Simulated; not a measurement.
Base system: ZrO2 (space group P4_2/nmc, No. 137; a = 3.621 Å, c = 5.284 Å). Axes: x, y, z lie along a, b, c of the conventional cell.

Modification: the cell is stretched by 2.10 % along y with no lateral relaxation, atoms relaxed at fixed cell.

Levels (PAW, earlier PAW set): PBE (420 eV, no spin-orbit coupling); HSE06 (420 eV, scalar-relativistic without spin-orbit coupling).

The geometry is relaxed with PBE.

| Property | Result |
|---|---|
| PBE lowest conduction level above the VBM at special points | Γ 3.87 eV; Y 4.20 eV; X 4.31 eV |

Question: How does going to HSE06 change the lowest conduction level above the VBM at special points?

Answer: The lowest conduction level above the VBM at special points becomes Γ 5.50 eV; Y 5.83 eV; X 5.95 eV (PBE: Γ 3.87 eV; Y 4.20 eV; X 4.31 eV).

Single points use the geometry relaxed with PBE. HSE06 was sampled on its mesh, a few special points and the semilocal edge points, so its gap is an upper bound. The levels and masses belong to the bands next to the band gap. The cells carry an imposed strain or load. Whether these cells are dynamically stable was not tested. This is not the structure that ZrO2 has at room temperature and ambient pressure. k-point labels follow each cell's own Brillouin zone.
